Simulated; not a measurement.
This concerns the strain energy of ZnO, cell A over cell B. The value is E(A) − E(B), in meV per atom.

A: ZnO (wurtzite, P6₃mc), 4 atoms in the cell, strained: lattice held at the given values, k-point mesh 10×10×6 on the run's own vectors.
```yaml
crystal:
  lattice:
    - [3.36684, 0.00000, 0.00000]
    - [-1.68342, 2.91577, 0.00000]
    - [0.00000, 0.00000, 5.11762]
  atoms:
    - { symbol: Zn, position: [0.66667, 0.33333, 0.49313] }
    - { symbol: Zn, position: [0.33333, 0.66667, 0.99313] }
    - { symbol: O, position: [0.66667, 0.33333, 0.88718] }
    - { symbol: O, position: [0.33333, 0.66667, 0.38718] }
```

B: ZnO (wurtzite, P6₃mc), 4 atoms in the cell, strained: lattice held at the given values, k-point mesh 11×11×6 on the run's own vectors.
```yaml
crystal:
  lattice:
    - [3.23735, 0.00000, 0.00000]
    - [-1.61867, 2.80363, 0.00000]
    - [0.00000, 0.00000, 5.22206]
  atoms:
    - { symbol: Zn, position: [0.66667, 0.33333, 0.50059] }
    - { symbol: Zn, position: [0.33333, 0.66667, 0.00059] }
    - { symbol: O, position: [0.66667, 0.33333, 0.87972] }
    - { symbol: O, position: [0.33333, 0.66667, 0.37972] }
```

Computed with an electronic-structure code (plane waves, PAW), its PAW set soft_1, cutoff 420 eV, 500 eV for r2SCAN. The structures are at rest with PBE, within the held lattices; other levels are single points on them. HSE06 runs on coarser k-point meshes, mended by the PBE difference between the two meshes. Neutral cells; Fermi-Dirac smearing of at most 0.05 eV in the solids, energies taken to zero width. The lattices are those relaxed with PBE or held as stated, so at other levels the solids can be strained, which adds to the spread. A dispersion term (D3(BJ), or D4 for r2SCAN) was computed beside these levels and is taken off wherever the name lacks it. Nuclei at rest; no vibrational terms.

Levels: PBE, PBEsol, r2SCAN, r2SCAN+D4, HSE06, HSE06+D3(BJ).

Do the levels agree on which is lower?

ZnO (wurtzite, P6₃mc) (B): PBE (3), PBEsol (31), r2SCAN (30), r2SCAN+D4 (35), HSE06 (23), HSE06+D3(BJ) (37) (values in meV/atom; within 2 meV/atom of zero counts as too close to call). The levels span 34 meV/atom, from PBE (3) to HSE06+D3(BJ) (37).

The program is an electronic-structure code.
